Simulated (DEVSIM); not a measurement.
Device: abrupt In0.49Ga0.51P n-p junction, at 300 K.

| layer (left to right) | material | thickness (μm) | Nd (cm⁻³) | Na (cm⁻³) | τn (s) | τp (s) |
|---|---|---|---|---|---|---|
| 1 | In0.49Ga0.51P | 36.0 | 7.5e15 | - | 2.5e-9 | 2.5e-9 |
| 2 | In0.49Ga0.51P | 3.50 | - | 9.5e16 | 2.5e-9 | 2.5e-9 |

Left contact: ohmic. Right contact: ohmic. Voltage is applied to the left contact. Recombination: SRH at mid-gap, radiative. Mobility is constant in doping.

This is a model device: material constants are rounded textbook-type values typed into the input, and sizes, dopings and lifetimes were drawn at random. Values at 300 K.

| parameter | In0.49Ga0.51P |
|---|---|
| gap (eV) | 1.89 |
| affinity (eV) | 4 |
| permittivity | 11.8 |
| Nc (cm⁻³) | 9e17 |
| Nv (cm⁻³) | 1.3e19 |
| μn (cm²/Vs) | 1500 |
| μp (cm²/Vs) | 80 |
| B (cm³/s) | 1e-10 |

DEVSIM, 1D drift-diffusion, Boltzmann statistics, complete ionisation; no tunnelling, impact ionisation, image-force lowering or self-heating.

### Question
Tabulate band edges, carrier densities and field at -1.3 V on the left contact.

### Answer
Energies count from the Fermi level of the right contact; mesh points crowd at the junctions.

```
x (μm)   Ec (eV)  Ev (eV)  n (cm⁻³)  p (cm⁻³)  field (V/cm)
-------  -------  -------  --------  --------  ------------
0.000      1.424   -0.466    7.5e15     < 1e2           ≈ 0
0.03735    1.424   -0.466    7.5e15     < 1e2           ≈ 0
0.1393     1.424   -0.466    7.5e15     < 1e2           ≈ 0
0.3930     1.424   -0.466    7.5e15     < 1e2           ≈ 0
1.513      1.424   -0.466    7.5e15     < 1e2           ≈ 0
3.901      1.424   -0.466    7.5e15     < 1e2           ≈ 0
10.42      1.424   -0.466    7.5e15     < 1e2           ≈ 0
27.01      1.424   -0.466    7.5e15    960000           ≈ 0
32.49      1.424   -0.466    7.5e15     1.9e9           ≈ 0
34.70      1.424   -0.466    7.5e15    4.1e10           ≈ 0
35.51      1.424   -0.466    7.5e15    1.3e11           ≈ 0
35.88      1.504   -0.386    3.4e14    4.2e12         11000
35.97      1.643   -0.247    1.6e12    9.1e14         21000
36.00      1.724   -0.166    6.7e10    2.1e16         23000
36.07      1.762   -0.127    1.5e10    9.4e16           220
36.22      1.763   -0.127    1.4e10    9.5e16           ≈ 0
36.61      1.763   -0.127    1.2e10    9.5e16           ≈ 0
37.58      1.763   -0.127     7.2e9    9.5e16           ≈ 0
38.97      1.763   -0.127     1.9e9    9.5e16           ≈ 0
39.31      1.763   -0.127     6.9e8    9.5e16           ≈ 0
39.44      1.763   -0.127     2.1e8    9.5e16           ≈ 0
39.50      1.763   -0.127     < 1e2    9.5e16           ≈ 0
```
